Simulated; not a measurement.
# SiSn (model structure, within 0.1 Å of Fm-3m, No. 225, 8 atoms in the cell): properties by level of theory

| level (code) | volume per atom (Å³/atom) | formation enthalpy (eV/atom) |
|---|---|---|
| PBE | 22.60 | 0.324 |
| PBEsol | 21.72 | 0.281 |
| PBE-D3(BJ) | 21.73 | 0.297 |

The program's density-functional and Hartree–Fock values are scalar-relativistic unless marked +SOC, with PAW data made under PBE.

Computed values are for the static lattice.

A model structure was made by putting elements into a prototype or built by hand; it is no filed structure, need not be a known phase, and can be a saddle point held by its symmetry.

The program is an electronic-structure code.
